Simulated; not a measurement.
Functionals compared on a constructed model of the (000-1) surface of wurtzite AlN, N-terminated, 2x2 Al adatom at H3 (bottom of the slab: 3 H on 4 bottom sites), in the program (plane waves, PAW). The structure was relaxed with PBE; the other rows are single points on it. Cutoff 420 eV (500 eV for r2SCAN). HSE06 used the coarser mesh 3x3x1.

Slab: 44 atoms, 13.1 Å thick at the start with caps and adatoms (thin: gaps and levels are the slab's own); k 4x4x1, smearing 0.025 eV, dipole-corrected; 8 atoms held, the rest relaxed; held to the start's symmetry, so lower structures may exist; no spin, no spin-orbit, no U. In PBE it is, or lies within 0.01 eV a 1x1 cell of, the lowest of the 2 structures of its composition computed so far; subsurface sites and larger cells were not tried. These notes are the PBE run's.

```csv
functional,gap of the slab on its k-mesh (eV),highest filled level below the top vacuum level (eV),rough cost of the single point
PBE,0.31,3.25,–
r2SCAN,…,…,around 2.2 core-minutes (rough)
```

**Question.** What belongs in the gaps?

**Answer.** 
- r2SCAN, gap of the slab on its k-mesh (eV): 0.54
- r2SCAN, highest filled level below the top vacuum level (eV): 3.27

The program is an electronic-structure code.
